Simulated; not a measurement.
Start from BP in the zinc blende structure (space group F-43m, No. 216; a = 4.5366 Å). Axes: x, y, z lie along the cube axes.

Calculations: plane-wave PAW DFT at the r2SCAN level (unnamed code 500 eV), no spin-orbit coupling.

Base values:

| Property | Result |
|---|---|
| Valley order | a point along ⟨100⟩, about 1.2 Å⁻¹ from Γ 1.41 eV |

It is then changed as follows: uniaxial stress, 1 GPa tension along z, with the cell and atoms free to relax against it.

### Question
Predict the new valley order.

### Answer
The valley order (the lowest conduction-band minima, energy above the VBM, named in the base's zone) becomes points along [100] and [010], equivalent by symmetry, about 1.2 Å⁻¹ from Γ 1.39 eV; then a point along [001], higher in energy (base: a point along ⟨100⟩, about 1.2 Å⁻¹ from Γ 1.41 eV).

### Question
How does this affect the strain response?

### Answer
The strain response (xx, yy, zz) is (−0.05, −0.05, +0.30) %.

The levels and masses belong to the bands next to the band gap. Beyond what the load breaks, stability against distortions was not tested.
